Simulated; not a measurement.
Diamond (C, strained to R-3m), PBE, rigid bands: Condition of this run: biaxial stress in (111) of -22 GPa (compression positive) (the target of the relaxation). band gap 4.04 eV, N_c = 5.91e19 cm⁻³ and N_v = 1.98e19 cm⁻³ at 300 K, direction-averaged conductivity masses of 0.410 mₑ (electrons) and 0.487 mₑ (holes). Take k_BT = 0.02585 eV.

Q: What built-in voltage has an abrupt junction with N_A = 1e17 and N_D = 1e18 cm⁻³, all dopants ionised?

A: V_bi = E_g/e − (k_BT/e) ln(N_c N_v/(N_A N_D)) = 4.04 − 0.02585 × 9.37 = 3.80 V. It follows the computed gap one for one.

Q: What thermal injection velocity √(2k_BT/πm) limits a ballistic channel?

A: 8.40e6 cm/s for electrons and 7.71e6 cm/s for holes, a ratio of √(m_h/m_e) = 1.09, for dilute carriers and the averaged masses. Under this strain the masses along [111] and in the (111) plane differ, most of all for holes, so a real channel's velocities depend on its direction.

Q: A film of it is 3 nm thick. Estimate the confinement energies in an infinite well.

A: ħ²π²/(2m t²) = 0.376 eV·nm²/(m/mₑ × t²) gives 102 meV for electrons and 85.8 meV for holes, so the gap would widen to about 4.23 eV. Finite barriers and nonparabolic bands lower this, and with several valleys or bands the heaviest mass along the normal sets the lowest level, not this average.

Rigid, parabolic bands with the computed gap; masses take one relaxation time for all states. Spin-orbit coupling is left out. Geometry: cell and atoms relaxed with PBEsol.
